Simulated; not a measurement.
Band edges of wurtzite AlN (P6_3mc) under uniaxial stress along c

Cell and atoms are relaxed with PBEsol to each stress (compression positive); bands and masses by PBE with spin-orbit coupling, rigid bands (plane waves, PAW). Strains are changes of length against the unloaded cell.

AlN is taken in the hexagonal space group P6₃mc (No. 186), the wurtzite structure, Pearson symbol hP4. Lattice parameters: a = b = 3.1138 Å, c = 4.9837 Å, α = β = 90.00°, γ = 120.00°. Al on 2b has 4 N at 1.892–1.904 Å (tetrahedral). N on 2b has 4 Al at 1.892–1.904 Å (tetrahedral). (Neighbours: up to the widest gap in distance over summed covalent radii, below 1.35, at either atom; cation-cation and far metal-metal contacts left out.)

```
stress (GPa)  strain c (%)  strain basal x (%)  gap (eV)  mₑ* c  mₑ* basal x  mₕ* c  mₕ* basal x
------------  ------------  ------------------  --------  -----  -----------  -----  -----------
-18.00                5.47               -0.90     3.773   0.25         0.32    4.1          2.1
-9.00                 2.77               -0.51     4.105   0.28         0.31    3.3          2.6
-4.50                 1.41               -0.28     4.183   0.29         0.31   0.72          3.9
0                        0                   0     4.175   0.30         0.31   0.42          3.7
4.50                 -1.52                0.33     4.145   0.31         0.31   0.37          3.3
9.00                 -3.26                0.77     4.081   0.33         0.31   0.34          2.9
```

c is the direction of the load; basal y strains as basal x. Masses are conductivity masses at 300 K in electron masses.

**Question.** From the two loads next to zero, find the Young modulus and the ratio of transverse to axial strain.

**Answer.** Between -4.50 and 4.50 GPa the strain along c changes by -2.93 % and that along basal x by 0.61 %. The modulus is 9.00/0.0293 = 310 GPa and the ratio of the strains 0.21 (PBEsol, atoms relaxed).

**Question.** How fast does the gap move on either side of zero load, as a mean over 9.00 GPa?

**Answer.** Under tension, (4.105 − 4.175) eV over -9.00 GPa = 8 meV/GPa, or about -2.5 eV per unit strain; under compression, (4.081 − 4.175) eV over 9.00 GPa = -10 meV/GPa, or about 2.9 eV per unit strain. The two slopes part by 18 meV/GPa; gaps are resolved to about 0.01 eV, which allows 2 meV/GPa, so they differ, even in sign. The mean under tension hides a turning point: the gap stays level within its resolution down to -4.50 GPa (4.183 eV) and falls only beyond, so it isn't the slope at zero load.

**Question.** Take the carrier density and the relaxation time as fixed, so that ρ ∝ m*. What gauge factor (Δρ/ρ)/ε follows for current along c at the loads next to zero?

**Answer.** holes at -4.50 GPa: (0.72/0.42 − 1)/0.0141 ≈ 51; holes at 4.50 GPa: (0.37/0.42 − 1)/-0.0152 ≈ 7.8. These are means over a finite load; the small-strain gauge factor differs, most where the load has already emptied the upper valleys or bands. Carriers and loads whose mass moves by under 12 % aren't resolved and aren't listed. The change of shape, which adds a term of order 1 to 2, and that of the scattering between valleys or bands are left out.

Masses are those of dilute carriers in rigid bands with one relaxation time, without polarons. Third decimals of gaps are kept for the arithmetic. Every relaxation keeps the wurtzite phase (space group P6_3mc under this load), so a transition, a distortion that breaks the symmetry or fracture can't show.
